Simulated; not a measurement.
Start from Li in the bcc (W type) structure (space group Im-3m, No. 229; a = 3.4775 Å).

The other end (x = 1) is K in the bcc (W type) structure (space group Im-3m, No. 229): 76.40 Å³/atom, gap zero.

All numbers come from r2SCAN, PAW, 500 eV (no SOC).

Base values:

```
Quantity            Value
---------------  --------
Volume per atom  21.03 Å³
```

Modification: K replaces 75.0 % of the Li, ordered in a cell of 4 atoms (starting symmetry R-3m) and fully relaxed.

Tabulated Pauling electronegativity and covalent radius: Li 0.98, 1.28 Å; K 0.82, 2.03 Å.

Starting cell:

```
CELL_PARAMETERS angstrom
     -2.50072     2.50072     2.50072
     -2.50072    -7.50216     2.50072
      7.50216     2.50072     2.50072
ATOMIC_POSITIONS crystal
  Li 0.00000 0.00000 0.00000
  K  0.50000 0.50000 0.00000
  K  0.00000 0.50000 0.50000
  K  0.50000 0.00000 0.50000
```

Q: Estimate the effect on the volume per atom.

A: The volume per atom goes up by 40.027 Å³ (21.03 Å³ → 61.05 Å³).

Each cell is one ordered arrangement of few atoms, which overstates ordering effects compared with a random alloy. Whether these cells are dynamically stable was not tested.
